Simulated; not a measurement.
wurtzite GaN (0 0 1) on wurtzite ZnO (0 0 1) (film strained to the substrate, started from cuts of the bulks and a machine-learned relaxation)

A periodic stack without vacuum, wurtzite GaN (0 0 1) on wurtzite ZnO (0 0 1) (film strained to the substrate, started from cuts of the bulks and a machine-learned relaxation): substrate slab Zn6O6, film Ga6N6, surface cells [[-1, -1], [0, -1]] and [[0, -1], [1, 0]], film strained by +1.9 and +1.9 %, outermost planes Zn/O and Ga/N as cut, which need not be the usual terminations and can put a slab off its formula.

The start was prepared with a machine-learned potential, and the result is one local minimum, with the in-plane cell held and forces under 0.04 eV/Å; the film can end far from its bulk form.

These are PBE (plane waves to 420 eV, PAW) values and carry that method's errors. Scalar-relativistic, without spin–orbit coupling; the runs are not spin-polarised; PBE gaps are too small against experiment. Its k-point mesh 8×8×1, Fermi–Dirac width 0.05 eV.

The interface area is 9.3 Å² and the period is 31.60 Å. The gaps between the outermost planes at the two interfaces comes out as 0.65 and 0.62 Å, the N–Zn contacts across the interfaces within 1.22 times the sum of covalent radii is 3, mean 1.99 Å and the Ga–O contacts across the interfaces within 1.22 times the sum of covalent radii is 3, mean 2.00 Å. The two interfaces is unlike, so that offsets are their mean.

```yaml
crystal:
  lattice:
    - [3.27932, 0.00023, -0.05950]
    - [1.63978, 2.84007, 0.03979]
    - [-1.05322, 2.05348, 31.68597]
  atoms:
    - { symbol: Zn, position: [0.17553, 0.40735, 0.01011] }
    - { symbol: Zn, position: [0.58906, 0.66056, 0.09375] }
    - { symbol: O, position: [0.23826, 0.34461, 0.07621] }
    - { symbol: O, position: [0.65206, 0.59761, 0.15929] }
    - { symbol: Zn, position: [0.33598, 0.24688, 0.17672] }
    - { symbol: Zn, position: [0.75147, 0.49825, 0.25964] }
    - { symbol: O, position: [0.40087, 0.18207, 0.24234] }
    - { symbol: O, position: [0.81877, 0.43113, 0.32550] }
    - { symbol: Zn, position: [0.50221, 0.08089, 0.34246] }
    - { symbol: Zn, position: [0.92141, 0.32862, 0.42525] }
    - { symbol: O, position: [0.57189, 0.01140, 0.40902] }
    - { symbol: O, position: [0.99708, 0.25322, 0.49514] }
    - { symbol: Ga, position: [0.68434, 0.89918, 0.51566] }
    - { symbol: Ga, position: [0.43516, 0.48169, 0.59851] }
    - { symbol: N, position: [0.74708, 0.83649, 0.57716] }
    - { symbol: N, position: [0.49644, 0.42019, 0.65981] }
    - { symbol: Ga, position: [0.85101, 0.73229, 0.68113] }
    - { symbol: Ga, position: [0.59993, 0.31657, 0.76377] }
    - { symbol: N, position: [0.91215, 0.67113, 0.74246] }
    - { symbol: N, position: [0.66054, 0.25580, 0.82510] }
    - { symbol: Ga, position: [0.01502, 0.56803, 0.84641] }
    - { symbol: Ga, position: [0.76334, 0.15288, 0.92934] }
    - { symbol: N, position: [0.07534, 0.50764, 0.90776] }
    - { symbol: N, position: [0.82273, 0.09339, 0.99055] }
```
